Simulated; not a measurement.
**H2 on the 1x1 (100) surface of beta Ga2O3 (cut with top plane Ga + 2 O), one in a 2x1 cell, started at the site 'hollow Ga-O-O over Ga at depth 3.2 Å'**

Host crystal: beta Ga2O3, with a band gap (PBE, scalar-relativistic without spin-orbit coupling).

The numbers are results of PBE with D3(BJ) dispersion (plane waves to 420 eV, PAW), not measurements.

Slab: 42 atoms, 10.2 Å thick at the start under the adsorbate (thin: gaps and levels are the slab's own); k 3x4x1, smearing 0.01 eV, dipole-corrected; 20 atoms held, the rest relaxed; no symmetry held; no spin, no spin-orbit, no U. At the end no host atom lies within bonding distance. In D3-corrected PBE it is, or lies within 0.03 eV of, the lowest of the starts that converged.

```json
{
  "adsorption energy against H2(g)": "-0.088 eV",
  "change_of_the_step_from_the_bottom_to_the_top_vacuum_level_against_the_clean_slab": "-0.21 eV",
  "energy_released_by_relaxation": "1.01 eV",
  "height of the binding atom over the mean of the host atoms within 0.3 Å of the top one": "2.536 Å",
  "nearest_host_atoms_of_the_binding_atom": "Ga at 2.74 Å, O at 2.98 Å, O at 3.00 Å",
  "largest_move_of_a_host_atom": "0.07 Å",
  "note": "in the relaxation the adsorbate left its starting site by 1.3 Å",
  "cost": "about 30 core-minutes (a rough figure)"
}
```

A negative adsorption energy means that the adsorbate is more stable on the surface than in its reference.
